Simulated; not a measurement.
**Point defect In on the Ga site in metastable alpha Ga2O3**

The numbers are results of PBE, PAW (plane waves to 420 eV), not measurements. Cell: 120 sites, 2×2×1; final energies on a 2×2×2 Γ-centred mesh. Site at the start: the Ga site. Energies of charged states are corrected for periodic images (point charge plus alignment at distant sites). Dielectric constants: PBE linear response of the host. Host gap at this level: 2.40 eV. Finite-size and sampling errors can reach tenths of an eV here. PBE underestimates the host's gap, which shifts levels and can delocalise carriers. Spin–orbit coupling is left out. Each state is the lowest found from its start.

Formation energies E_f are given with the Fermi level at the valence-band maximum. Chemical conditions: O-rich (Δμ(Ga) = -4.48 eV, Δμ(In) = -3.89 eV, bounded by bixbyite In2O3; only phases computed here count, gases as isolated molecules at 0 K). Reference phases: Ga: alpha gallium, In: tetragonal indium.

```
charge         moment (μB)  point group  largest move off a lattice site (Å)  image correction with alignment (eV)  E_f, O-rich (eV)
------  ------------------  -----------  -----------------------------------  ------------------------------------  ----------------
+1*               quenched            –                                 0.16                                     –                 –
0       not spin-polarised           C3                                 0.16                                  0.00              0.56
−1*               quenched           C3                                 0.16                                     –                 –
```

* At this level the carrier isn't localised at the defect: at charge +1 holes occupy the valence band; at charge −1 electrons occupy the conduction band. Such a state is shallow or no state of the defect, and this cell gives it no level.

Point groups are those of the whole cell at tolerances of 0.03 and 0.1 Å ("near" where only the looser one holds); none is given for unsettled states.

Starting moments that weren't kept: charge +1 began with 1 μB and ended with 0.0; charge −1 began with 1 μB and ended with 0.0.

Flagged in the runs: a host whose relaxation on this sampling wasn't shown to rest.
